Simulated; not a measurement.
Quartz-high SiO₂ (high-temperature phase) was calculated with PBEsol-D3(BJ) (PAW).

Run with plane-wave cutoff 520 eV, 12×12×6 k mesh (along the axes of the cell as run), Fermi–Dirac smearing 0.01 eV, scalar-relativistic PAW data made under PBE.

Cell (relaxed at this level):

Space group P6₂22 (No. 180); a = b = 5.062 Å, c = 5.548 Å, α = β = 90.00°, γ = 120.00°

| atom | site | symmetry | x | y | z |
|---|---|---|---|---|---|
| Si | 3c | 222 | 0.5000 | 0.0000 | 0.0000 |
| O | 6j | ..2 | 0.4138 | 0.2069 | 0.1667 |

Problem. Predict the bulk modulus B0, band gap, smallest direct gap on the k points sampled and pressure derivative B′ of the bulk modulus.

Solution. 
* **bulk modulus B0**: 135 GPa
* **band gap**: 5.58 eV (indirect)
* **smallest direct gap on the k points sampled**: 5.76 eV
* **pressure derivative B′ of the bulk modulus**: 2.2

Note: symmetry holds this phase in the static calculation, where it need not be a minimum; held by symmetry at 0 K, a high-temperature phase can be a saddle point; the bulk modulus comes from volumes at which shape and atoms were relaxed.

The result took roughly 13 core-minutes.

The program is an electronic-structure code.
